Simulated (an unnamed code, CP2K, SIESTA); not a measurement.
# Code comparison for CaBr₂ (Pnnm, 6 atoms in the cell)

Band-structure calculation.

```
CELL_PARAMETERS angstrom
      6.65497     0.00000     0.00000
      0.00000     6.90553     0.00000
      0.00000     0.00000     4.36577
ATOMIC_POSITIONS crystal
  Ca 0.00000 0.00000 0.00000
  Ca 0.50000 0.50000 0.50000
  Br 0.27545 0.32747 0.00000
  Br 0.72455 0.67253 0.00000
  Br 0.77545 0.17253 0.50000
  Br 0.22455 0.82747 0.50000
```

Shared settings, as the unnamed code writes them: kpoints.mp_grid.grid = 2 2 3; scf.occupations.method = fixed. Potentials and cutoffs stand in the table.

```
code                                                                                                                            model  gap along the path (eV)  smallest direct gap (eV)       cutoff
------  -----------------------------------------------------------------------------------------------------------------------------  -----------------------  ------------------------  -----------
unnamed                                                                                               PBEsol, PAW files made with PBE                     4.46                      4.46      default
CP2K                                                       PBEsol, GPW, DZVP-MOLOPT-SR-GTH basis, GTH-PBE potentials (GTH_POTENTIALS)                     4.37                      4.37  grid 500 Ry
SIESTA  GGA PBEsol, numerical atomic orbitals TZP, PseudoDojo PBEsol standard norm-conserving potentials (rewritten from UPF to PSML)                     4.17                      4.17  grid 300 Ry
```

The spread over the programs that give each value: gap along the path within 0.29 eV; smallest direct gap within 0.29 eV.

CP2K and SIESTA use small atom-centred bases, whose incompleteness enters pressures, forces and empty levels differently from a plane-wave cutoff.

The starting cell comes from a database of computed structures (which also holds hypothetical and non-ambient phases and stackings), without a prior relaxation at this level.

Left out of this page: Quantum ESPRESSO, Elk and FLEUR (not drawn, or without a comparable value); ABINIT (failed or unconverged).

Keys are those of the unnamed code.
